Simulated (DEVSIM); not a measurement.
System: Co/ZrO2/SiO2/p-Si capacitor, at 300 K.

| layer (left to right) | material | thickness (nm) | Na (cm⁻³) |
|---|---|---|---|
| 1 | ZrO2 | 5.90 | - |
| 2 | SiO2 | 0.740 | - |
| 3 | Si | 9600 | 3.6e15 |

Metal gate on the left, work function 5 eV. Fixed charge at the semiconductor interface 0 cm⁻² (in units of +e); no interface traps.

Constants are typed, rounded textbook-type inputs, not results; the design itself was drawn at random and stands for no fabricated device. Values at 300 K.

```csv
parameter,ZrO2,SiO2,Si
gap (eV),5.7,9,1.124
affinity (eV),2.6,0.9,4.05
permittivity,25,3.9,11.7
Nc (cm⁻³),-,-,2.86e19
Nv (cm⁻³),-,-,3.1e19
```

DEVSIM, 1D Poisson equation in equilibrium, Boltzmann statistics, complete ionisation; no quantum confinement or tunnelling. Metal contacts follow the ideal Schottky-Mott rule: no Fermi-level pinning, no interface dipoles.

The fixed charge was swept, all else fixed.

```tsv
fixed charge (cm^-2)	threshold voltage (band bending 2φF) (V)	flat-band voltage (V)	minimum of the low-frequency capacitance (μF/cm²)
-4.5e12	1.08	0.41	0.0241
-2.25e12	0.90	0.23	0.0239
0	0.73	0.06	0.0242
2.25e12	0.56	-0.11	0.0248
4.5e12	0.38	-0.29	0.0240
```

From the first row to the last the threshold voltage (band bending 2φF) goes from 1.08 to 0.38. From the first row to the last the flat-band voltage goes from 0.41 to -0.29.
